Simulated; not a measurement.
Start of a relaxation of bcc V (1 1 0) on silicon (0 0 1) (film strained to the substrate, started from cuts of the bulks and a machine-learned relaxation; slabs Si48 and V45, which can lie off the formulas), prepared with a machine-learned potential:

```xyz
93
Lattice="7.7357 0.0000 0.0002 0.0000 7.7357 0.0232 0.0005 2.9870 26.1282" Properties=species:S:1:pos:R:3 pbc="T T T"
Si    -0.0029     7.9164     1.3139
Si     3.9407     7.8711     2.1782
Si     0.0006     4.0454     1.3969
Si     3.8171     3.9978     2.3346
Si     2.2415     7.1110     0.9049
Si     5.5048     8.8901     0.8971
Si     2.2173     4.6099     0.8490
Si     5.4874     3.6785     0.8444
Si     5.8985     2.0737     4.6227
Si     1.7796     2.0665     4.6459
Si     5.9554     5.9474     4.6650
Si     1.8442     5.9500     4.6326
Si     0.0183     2.0880     2.9868
Si     3.7993     2.0129     3.5387
Si    -0.0308     5.9687     3.0112
Si     3.9400     5.9774     3.5446
Si     0.0130     7.8661     7.4269
Si     3.8817     7.8660     7.3993
Si     0.0127     3.9958     7.4090
Si     3.8820     3.9962     7.3833
Si     1.8973     7.8664     6.0275
Si     5.8593     7.8787     6.0320
Si     1.8992     4.0089     6.0075
Si     5.8540     3.9994     6.0142
Si     5.8590     2.0458    10.1475
Si     1.9073     2.0586    10.1500
Si     5.8615     5.9264    10.1553
Si     1.9052     5.9128    10.1561
Si     0.0159     2.0575     8.7554
Si     3.8827     2.0580     8.7721
Si     0.0151     5.9239     8.7610
Si     3.8846     5.9255     8.7798
Si     0.0422     7.8374    13.1769
Si     3.8020     7.7966    12.6400
Si    -0.0167     3.9833    13.1608
Si     3.9611     4.0093    12.6307
Si     1.7900     7.8443    11.5190
Si     5.9040     7.8460    11.5550
Si     1.8614     3.9832    11.5432
Si     5.9699     3.9862    11.5054
Si     5.5180     1.5352    15.3255
Si     2.2307     2.5054    15.3187
Si     5.5041     6.7639    15.2976
Si     2.2464     5.0181    15.2895
Si     0.0033     2.0415    14.7545
Si     3.8804     2.0305    13.8461
Si     0.0100     5.8993    14.8678
Si     3.8744     5.8982    13.9953
V      6.5351     7.6801    17.1647
V      3.8161     8.4558    16.9007
V      6.4528     5.0792    16.9694
V      3.8694     5.8841    16.9401
V      6.5261     2.5593    17.1555
V      1.2885     6.6914    16.9747
V      3.9239     3.3117    16.8840
V      1.2005     4.0903    17.1347
V      1.2113     9.2114    17.1666
V      5.1090     9.3223    19.0932
V      2.6106     2.4288    19.0679
V      5.1338     6.7372    19.0812
V      2.5954     7.5660    19.0571
V      5.1237     4.1814    19.0467
V     -0.0028     8.4408    19.1652
V      2.5852     5.0062    19.0690
V     -0.0043     5.8728    19.0880
V     -0.0114     3.3112    19.1464
V      3.8565     3.2881    21.1431
V      1.2962     4.1345    21.1535
V      3.8543     8.4422    21.1590
V      1.2984     9.2950    21.1619
V      3.8527     5.8571    21.1519
V      6.4095     2.4413    21.1485
V      1.3017     6.7061    21.1445
V      6.4120     7.5901    21.1570
V      6.4146     5.0112    21.1415
V      2.5916     4.9623    23.2534
V     -0.0068     5.8402    23.1445
V      2.5828    10.1469    23.2422
V     -0.0109     3.2761    23.2064
V      2.6023     7.5597    23.2239
V      5.1300     4.1393    23.2250
V     -0.0140     8.4445    23.1545
V      5.1182     9.3184    23.2561
V      5.0996     6.7186    23.2218
V      1.2054     6.5782    25.1423
V      6.5141     7.6739    25.1452
V      1.2822     4.0606    25.3329
V      6.5347     5.0735    25.1499
V      1.1872     9.2067    25.1718
V      3.8086     5.8313    25.4178
V      6.4407    10.1934    25.3352
V      3.8638     3.2592    25.3635
V      3.9065     8.4250    25.4058
```

These are PBE (plane waves to 420 eV, PAW) values and carry that method's errors. Scalar-relativistic, without spin–orbit coupling; the runs are not spin-polarised. Its k-point mesh 4×4×1, Fermi–Dirac width 0.05 eV.

Held fixed: cell quantities a, b, gamma; free forces relaxed under 0.04 eV/Å.

Problem. What does it relax into, and how much energy is released?

Solution. The energy falls by 1.469 eV, and the end has space group P1.

```xyz
93
Lattice="7.7356 0.0001 0.0493 0.0002 7.7356 -0.0522 0.1662 2.7317 26.2807" Properties=species:S:1:pos:R:3 pbc="T T T"
Si     0.0271     7.5492     1.4066
Si     3.9987     7.9033     2.3570
Si     0.1144     3.8863     1.5318
Si     3.8616     3.9636     2.3582
Si     2.4665     7.1814     0.8459
Si     5.6194     8.6374     0.8888
Si     2.3227     4.6541     0.7797
Si     5.5837     3.3387     0.9778
Si     5.9379     1.9785     4.6538
Si     1.7319     1.9757     4.7530
Si     6.0976     5.8424     4.7666
Si     1.9923     5.8638     4.6379
Si     0.0436     1.8840     2.9678
Si     3.7671     2.0639     3.7019
Si     0.1441     5.7887     3.0846
Si     4.1193     5.9160     3.5899
Si     0.0770     7.8011     7.4105
Si     3.9331     7.8125     7.4065
Si     0.0362     3.9425     7.4439
Si     3.9159     3.9213     7.4081
Si     1.9620     7.7798     6.0390
Si     5.9282     7.8197     6.0605
Si     1.9279     3.9470     6.0584
Si     5.9170     3.8913     6.0764
Si     5.9139     1.9999    10.2061
Si     1.9234     2.0555    10.1906
Si     5.8795     5.9031    10.1759
Si     1.9132     5.8625    10.1533
Si     0.0703     2.0057     8.7715
Si     3.9244     2.0247     8.8588
Si     0.0283     5.8823     8.7542
Si     3.9084     5.8700     8.8079
Si    -0.0373     7.8933    13.0832
Si     3.7231     7.7722    12.6218
Si     0.0597     4.0634    13.2515
Si     4.0737     3.8847    12.5633
Si     1.7426     7.8387    11.4478
Si     5.8508     7.8203    11.5763
Si     1.9010     3.9691    11.6118
Si     6.1081     3.9700    11.5122
Si     5.5152     1.3016    15.4846
Si     2.2525     2.6208    15.2893
Si     5.3726     6.5063    15.3706
Si     2.2265     5.0574    15.3251
Si    -0.0121     2.0623    14.6852
Si     3.9717     1.9873    13.9095
Si     0.0747     6.1321    14.7582
Si     3.8465     5.7842    13.8531
V      6.6708     7.3210    17.1801
V      3.8975     8.1497    17.1902
V      6.6203     4.8248    17.1695
V      3.9617     5.5791    17.2137
V      6.7300     2.2492    17.3050
V      1.3231     6.4818    17.1493
V      4.0764     2.9907    17.1757
V      1.5053     3.8473    17.3419
V      1.3597     9.0236    17.1004
V      5.2937     9.0501    19.2028
V      2.7454     2.1804    19.2301
V      5.2956     6.4867    19.1790
V      2.7160     7.3723    19.1705
V      5.3089     3.8983    19.1861
V      0.1306     8.1920    19.1728
V      2.7479     4.7628    19.2211
V      0.1153     5.6083    19.1527
V      0.1481     3.0411    19.2784
V      4.0127     3.0640    21.3132
V      1.4439     3.9203    21.2832
V      4.0014     8.2188    21.2472
V      1.4540     9.0726    21.2382
V      3.9909     5.6383    21.2358
V      6.5909     2.1906    21.3228
V      1.4122     6.5117    21.2251
V      6.5486     7.3640    21.2547
V      6.5573     4.7790    21.2669
V      2.6940     4.8000    23.3588
V      0.1179     5.6575    23.2188
V      2.7086     9.9466    23.3156
V      0.1540     3.0893    23.3424
V      2.7090     7.3843    23.2909
V      5.2548     3.9351    23.3256
V      0.1361     8.2411    23.2708
V      5.2855     9.0605    23.3218
V      5.2561     6.5185    23.3135
V      1.2709     6.4428    25.2404
V      6.6412     7.4078    25.3945
V      1.3849     3.8686    25.3777
V      6.4947     4.8486    25.2035
V      1.3324     9.1099    25.3155
V      3.9254     5.7070    25.3718
V      6.6826     9.9464    25.3438
V      4.0426     3.1148    25.3384
V      4.1070     8.2806    25.3059
```
